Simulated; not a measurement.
A periodic model of amorphous Si₂₀P₂O₄₅:

```
CELL_PARAMETERS angstrom
      9.94990     0.00000     0.00000
      0.00000     9.94990     0.00000
      0.00000     0.00000     9.94990
ATOMIC_POSITIONS crystal
  Si 0.15068 0.83553 0.53228
  Si 0.84015 0.75483 0.23004
  Si 0.35009 0.58026 0.19649
  Si 0.86032 0.21495 0.43558
  Si 0.66009 0.12490 0.83547
  Si 0.83270 0.35399 0.72674
  Si 0.57389 0.15721 0.35185
  Si 0.57323 0.89293 0.52844
  Si 0.49683 0.23701 0.61170
  Si 0.47972 0.08169 0.06841
  Si 0.59970 0.62521 0.37468
  Si 0.21298 0.14962 0.53277
  Si 0.10354 0.23471 0.24987
  Si 0.38821 0.75375 0.71199
  Si 0.59792 0.51329 0.66049
  Si 0.20902 0.43591 0.01372
  Si 0.16031 0.03625 0.02493
  Si 0.23522 0.74043 0.99099
  Si 0.87319 0.91377 0.50449
  Si 0.10342 0.25790 0.80253
  P  0.08156 0.63680 0.33706
  P  0.67764 0.86562 0.99237
  O  0.09547 0.12030 0.89701
  O  0.77662 0.23563 0.82764
  O  0.00923 0.56670 0.44508
  O  0.14766 0.77708 0.37635
  O  0.72988 0.88885 0.57942
  O  0.72427 0.64677 0.26938
  O  0.12756 0.34630 0.12884
  O  0.10871 0.21122 0.64445
  O  0.54558 0.16550 0.94479
  O  0.64026 0.53325 0.50249
  O  0.49110 0.62808 0.70327
  O  0.47664 0.55741 0.29257
  O  0.56769 0.93998 0.08356
  O  0.09589 0.09053 0.16736
  O  0.99485 0.83885 0.58595
  O  0.73348 0.18195 0.33631
  O  0.85838 0.86358 0.34910
  O  0.52326 0.27345 0.45394
  O  0.98735 0.67690 0.21071
  O  0.20847 0.21619 0.38035
  O  0.96592 0.27645 0.32735
  O  0.25180 0.74080 0.61845
  O  0.63125 0.74201 0.92737
  O  0.80173 0.84167 0.09264
  O  0.54231 0.76624 0.43032
  O  0.20638 0.55670 0.28097
  O  0.98116 0.36901 0.79414
  O  0.33421 0.72680 0.12403
  O  0.32355 0.05759 0.03389
  O  0.54097 0.01651 0.42744
  O  0.82902 0.30889 0.56693
  O  0.49644 0.16260 0.20880
  O  0.47193 0.88448 0.65735
  O  0.72705 0.98094 0.89055
  O  0.22181 0.34896 0.87491
  O  0.59565 0.12422 0.68363
  O  0.74164 0.49106 0.73966
  O  0.51190 0.37677 0.69135
  O  0.13663 0.87295 0.00804
  O  0.20362 0.98781 0.51657
  O  0.91254 0.07191 0.49709
  O  0.33137 0.77213 0.86299
  O  0.15666 0.59248 0.97911
  O  0.34927 0.17513 0.61733
  O  0.35648 0.46091 0.08340
```

Methods: PBE, scalar-relativistic without spin-orbit coupling; r2SCAN, scalar-relativistic without spin-orbit coupling; HSE06, scalar-relativistic without spin-orbit coupling; PBE0, scalar-relativistic without spin-orbit coupling. Neutral PBE cell, which sets pressure and energy (its geometry was relaxed at the zone centre alone): sampling: a 2×2×2 Γ-centred mesh; Fermi-Dirac width 0.02 eV; no spin polarisation. Exact exchange is cut at the faces of this 10 Å cell, which leaves hybrid gaps a finite-size error.

A CHGNet melt-quench gave the starting glass, which DFT then relaxed. O atoms were pushed apart under 1.9 Å during the dynamics, to hinder bonds among them. The hot cell started wider than the set density and was brought back towards it in steps. It is the lowest in DFT energy of 2 quenches. It is a model cell: composition and starting density were chosen by hand, and all elements were melted together. No dispersion term was used. Its density started from a set value of 2.39 and ended at 2.26 g/cm³. The simulated quench (nominally 140 K/ps over its main leg) is rapid and tends to freeze in more defects than a deposited or slowly cooled glass has. Values belong to this one cell and scatter from quench to quench. The volume was free in the relaxation, at fixed shape.

Q: Give the pressure, the energy against reference phases and the spacing of the highest filled and lowest empty levels.

A: 
- Pressure on a 2×2×2 Γ-centred mesh = 0.04 GPa
- Largest force and stress component on that mesh (the relaxation ran on the zone centre alone) = 0.03 eV/Å and 2.3 GPa
- Energy relative to alpha cristobalite + P2O5 (Fdd2) (lowest mix at this level among the phases computed, not always the ambient ones) = 0.078 eV/atom
- Level gap on a 2×2×2 Γ-centred mesh (PBE) = 4.94 eV
- Level gap at the zone centre (PBE) = 4.94 eV
- Level gap at the zone centre (r2SCAN) = 5.62 eV
- Level gap at the zone centre (HSE06) = 6.73 eV
- Level gap at the zone centre (PBE0) = 7.51 eV
- Distance between the nearest levels spread over more than a fifth of the atoms or a third of the atoms of their main element (six at least) (PBE, zone centre) = 5.43 eV

Q: At PBE and the zone centre, how localised are the states just below and above the Fermi level (participation number: the atoms over which a state spreads)?

A: The highest filled state is spread over 2.2 atoms' worth, largest on the O at (0.63125, 0.74201, 0.92737), a terminal oxygen bonded only to P, with weights by element (charge in smoothed Voronoi cells) O 0.94, P 0.05, Si 0.01. The lowest empty state is spread over 60.4 atoms' worth, largest on Si13, with weights by element (charge in smoothed Voronoi cells) O 0.70, Si 0.28, P 0.02.

At PBE the levels at the filled edge of the gap are localised (band-tail or defect states), and the nearest spread-out levels lie 5.4 eV apart at the zone centre.

Cut-offs for bonds: Si-Si 2.60 Å, Si-P 2.55 Å, Si-O 1.90 Å, P-P 2.50 Å, P-O 2.08 Å, O-O 1.58 Å. Two cations that share two anions don't count as bonded, nor two that share one unless they lie closer than Si-Si 2.38 Å, Si-P 2.33 Å, P-P 2.29 Å.

A PBE run started with 1 μB on atoms that lack a bond or may hold spare charge lost its moments; other starts weren't tried.
